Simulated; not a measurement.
## Worked sum: formation energy of the neutral 2 V_O in CeO2 (fluorite, Fm-3m)

Consider the formation energy of the neutral 2 V_O in CeO2 (fluorite, Fm-3m). Reaction: 8 CeO2 (fluorite) → cell A + O2 (gas).

A: a supercell of 24 sites of CeO2 (fluorite, Fm-3m) with two empty O sites amid 4 Ce; the closest two of these centres are 5.5 Å apart; partly filled levels (a metallic host or states in the gap) with PBE; spin state with PBE: parallel moments, net moment 4.0 μB a cell.

Method: PAW, neutral cells at 0 K with nuclei at rest, on structures from PBE. The program runs with its default PAW set. Other levels take these structures. The lattices are those relaxed with PBE, so at other levels the solids can be strained, which adds to the spread. Larger cells are relaxed from a start prepared with the learned potential CHGNet till forces fall under 0.03 eV/Å, which some starts already meet. A dispersion term (D3(BJ), or D4 for r2SCAN) was computed beside these levels and is taken off wherever the name lacks it. Spin-orbit coupling is left out. No Hubbard U is used, and the electrons left by the missing O spread evenly over all Ce (about 0.4 μB each), whereas in real reduced ceria they localise on single Ce as Ce3+; both energies belong to the spread-out state. Runs with 4f elements can settle in higher electronic states, so these values are less sure. No search over spin orders was made beyond those shown. The cell is small for its defects, so this is an ordered compound on the host's lattice rather than an isolated defect. The value holds for the reservoirs listed; other chemical potentials shift it. Cell A has symmetry P-43m and got no random move, so less symmetric positions, which may lie lower, weren't tried.

Total energies of the cells in eV, at zero smearing width. They compare only within one column; the weights balance every element.

```csv
cell,atoms,weight,PBE,LDA
A: CeO2:2 V_O,22,+1,-60588.32757,-58994.46028
CeO2 (fluorite),24,−1,-61726.60901,-60108.75080
O2 (gas),2,+1,-1129.93688,-1104.69203
```

PBE: (-60588.32757) − (-61726.60901) + (-1129.93688) = 8.345 eV.

LDA: (-58994.46028) − (-60108.75080) + (-1104.69203) = 9.598 eV.
